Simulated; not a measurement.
# MnPd, magnetic orders

The parent structure is MnPd (space group P4/mmm, No. 123; a = 2.926 Å, c = 3.367 Å; ferromagnetic).

Each order is relaxed in cell and atoms; arrows give the starting signs on the magnetic atoms, and q refers to the parent cell before relaxation. The starts at q = (0, 1/2, 1/2) and q = (1/2, 1/2, 0) relax to the same structure and magnetic order, only with the tetragonal axis along another direction.

Calculations: PBEsol (PAW; 420 eV plane waves; spin-orbit coupling left out).

Notes on the quantities. energy relative to the base: σ→0; to 0.01 eV only: unlike meshes or grids; space group: of the atoms, moments ignored.

```csv
case,shortest interatomic distance,energy relative to the base,space group,largest site moment
base,2.668 Å,0.00 eV/atom,P4/mmm (No. 123),3.85 μB
"↑↓ start, q = (0, 1/2, 1/2), 4 atoms",2.672 Å,-0.17 eV/atom,P4/mmm (No. 123),3.62 μB
"↑↓ start, q = (0, 1/2, 0), 4 atoms",2.669 Å,-0.07 eV/atom,Pmmm (No. 47),3.70 μB
"↑↓ start, q = (1/2, 1/2, 0), 4 atoms",2.672 Å,-0.17 eV/atom,P4/mmm (No. 123),3.62 μB
"↑↓ start, q = (0, 0, 1/2), 4 atoms",2.650 Å,-0.05 eV/atom,P4/mmm (No. 123),3.71 μB
"↑↓ start, q = (1/2, 1/2, 1/2), 4 atoms",2.671 Å,-0.10 eV/atom,P4/mmm (No. 123),3.62 μB
non-magnetic,?,?,P4/mmm (No. 123),–
```

Problem. What belongs in the blanks?

Solution. 
- non-magnetic, shortest interatomic distance: 2.580 Å
- non-magnetic, energy relative to the base: +0.32 eV/atom

Other magnetic orders, which the real material may have, were not ruled out. No phonon test of stability was made. Spin-polarised in the final run: ↑↓ start, q = (0, 1/2, 1/2), 4 atoms, base, ↑↓ start, q = (0, 1/2, 0), 4 atoms, ↑↓ start, q = (1/2, 1/2, 0), 4 atoms, ↑↓ start, q = (0, 0, 1/2), 4 atoms and ↑↓ start, q = (1/2, 1/2, 1/2), 4 atoms; the other runs are not.
